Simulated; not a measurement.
Base system: MoTe₂ (space group P6_3/mmc, No. 194; a = 3.4966 Å, c = 13.6959 Å; layered, stacked along the Cartesian z axis). Axes: x lies along a and z along c of the hexagonal cell.

It is then changed as follows: the cell is stretched by 1.20 % along x with no lateral relaxation, atoms relaxed at fixed cell.

Computed with PBE-D3(BJ) (PAW; 420 eV plane waves; without spin-orbit coupling).

Q: Give the band edges at the high-symmetry points of the new zone, measured from its valence-band maximum.

A: 
```json
[
 {"point": "Γ", "valence edge (eV)": "0.00", "conduction edge (eV)": "2.74"},
 {"point": "Y", "valence edge (eV)": "-0.43", "conduction edge (eV)": "1.18"},
 {"point": "C₀", "valence edge (eV)": "-0.12", "conduction edge (eV)": "0.90"},
 {"point": "Σ₀", "valence edge (eV)": "-0.12", "conduction edge (eV)": "0.90"},
 {"point": "Z", "valence edge (eV)": "-0.04", "conduction edge (eV)": "2.77"},
 {"point": "A₀", "valence edge (eV)": "-0.30", "conduction edge (eV)": "0.92"},
 {"point": "E₀", "valence edge (eV)": "-0.30", "conduction edge (eV)": "0.92"},
 {"point": "T", "valence edge (eV)": "-0.63", "conduction edge (eV)": "1.21"},
 {"point": "S", "valence edge (eV)": "-0.31", "conduction edge (eV)": "1.18"},
 {"point": "R", "valence edge (eV)": "-0.50", "conduction edge (eV)": "1.21"}
]
```

The gap is 0.60 eV, indirect, Γ → Σ₀–Γ (44 % along).

With Te present, leaving out spin-orbit coupling can change the band edges. The cells carry an imposed strain or load. Whether these cells are dynamically stable was not tested. The D3 term's C6 switches between coordination references near this geometry, which can add small steps to energies. Labels are those of the standard path for the cell's own space group.
